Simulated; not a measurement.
## Parameter sweep on BaSrCeTiO6 (F-43m, 10 atoms in the cell)

```xyz
10
Lattice="0.0000 4.1387 4.1387 4.1387 0.0000 4.1387 4.1387 4.1387 0.0000" Properties=species:S:1:pos:R:3 pbc="T T T"
Ba     2.0693     2.0693     2.0693
Sr     6.2080     6.2080     6.2080
Ce     0.0000     0.0000     0.0000
Ti     4.1387     4.1387     4.1387
O      2.1892     4.1387     4.1387
O      4.1387     6.0882     4.1387
O      6.0882     4.1387     4.1387
O      4.1387     2.1892     4.1387
O      4.1387     4.1387     6.0882
O      4.1387     4.1387     2.1892
```

Base run A: PBEsol, default PAW files made with PBE run with an electronic-structure code, self-consistent single point.

Its settings: basis.ecutwfc = 420 eV; kpoints.mp_grid.grid = 7 7 7; hamiltonian.xc = pbesol; hamiltonian.pseudopotentials = {kind: paw} (the program's default PAW files); scf.occupations.method = gaussian; scf.occupations.width = 0.01 eV.

The starting cell comes from a database of computed structures (which also holds hypothetical and non-ambient phases and stackings), without a prior relaxation at this level. Its lattice was rescaled by a random factor within 2.5 % of one. Spin-orbit coupling is off. Ce is formally 4+ here, with an empty 4f shell. The 4f states are treated without U or exact exchange, which can misplace these empty bands. Spin-orbit terms, which matter for f shells, are left out. The program's pressure includes its estimate of the finite-basis (Pulay) stress.

ΔF is the free energy per atom less that of run A. 

These are the values that this program gave, and no reference.

Runs:
- B: scf.algorithm: default → direct_min
- C: scf.eigensolver.kind: default (the program chose band_cg) → davidson
- D: basis.precision: default → f64
- E: scf.self_checks: default → high

```csv
run,ΔF (meV/atom),pressure (GPa),largest force (eV/Å),gap on the mesh (eV),iterations
A,0.00,2.04,0.070,2.475,7
B,0.00,2.04,0.070,2.475,8
C,0.00,2.04,0.070,2.475,9
D,0.00,2.04,0.070,2.475,7
E,0.00,2.04,0.070,2.475,7
```

Runs B, C, D, E gave the same state as A (within 1 meV/atom).

Keys are those of the program.
